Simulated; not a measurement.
The parent structure is HgTe in the zinc blende structure (space group F-43m, No. 216).

```
HgTe
1.0
    0.00000     3.21750     3.21750
    3.21750     0.00000     3.21750
    3.21750     3.21750     0.00000
Hg Te
1 1
Direct
  0.00000   0.00000   0.00000
  0.25000   0.25000   0.25000
```

Cartesian axes are those of the cell as printed.

Method: LDA, scalar-relativistic without spin-orbit coupling.

It is then changed as follows: a pure shear with ε_xy = ε_yx = 0.0171; the atoms relax in the strained cell.

Question: What happens to the largest internal atomic displacement, valley order and energy relative to the base?

Answer: The largest internal atomic displacement is 0.025 Å; the valley order (the lowest conduction-band minima on the path, energy above the VBM, named in the base's zone) amounts to Γ 0.01 eV; L along [1-1-1] 0.37 eV; L along [111] 0.65 eV; the energy goes up by 2.7 meV/atom.

Spin-orbit coupling, missing from the scalar runs, can matter with Hg and Te. No phonon test of stability was made. All final runs are without spin polarisation.
